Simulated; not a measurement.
**NiS2 (P2₁/c, No. 14, 6 atoms in the cell; start mp-1180046)**

Level of theory: r²SCAN (plane waves, PAW).

Settings: plane-wave cutoff 500 eV, 10×8×8 k mesh (along the axes of the cell as run), Fermi–Dirac smearing 0.05 eV, no spin polarisation, scalar-relativistic PAW data made under PBE.

Cell (relaxed at this level):

```cif
data_Ni2S4
_chemical_formula_sum 'Ni2 S4'
_space_group_name_H-M_alt 'P21/c'
_space_group_IT_number 14
_space_group_name_Hall '-P 2ybc'
_cell_length_a 4.08787
_cell_length_b 5.21955
_cell_length_c 5.31868
_cell_angle_alpha 90.000
_cell_angle_beta 112.797
_cell_angle_gamma 90.000
loop_
_atom_site_label
_atom_site_type_symbol
_atom_site_symmetry_multiplicity
_atom_site_Wyckoff_symbol
_atom_site_fract_x
_atom_site_fract_y
_atom_site_fract_z
_atom_site_occupancy
Ni1 Ni 2 a 0.00000 0.00000 0.00000 1
S1 S 4 e 0.15008 0.38303 0.16742 1
```

```json
{
 "band_gap": "0.36 eV (on the SCF k mesh)"
}
```

Note: the relaxation could not lower the start's symmetry, so the cell can be a saddle point above a distorted one.

Static lattice: no zero-point or thermal effects.

A start named mp-… is a Materials Project structure, which need not be a measured phase.
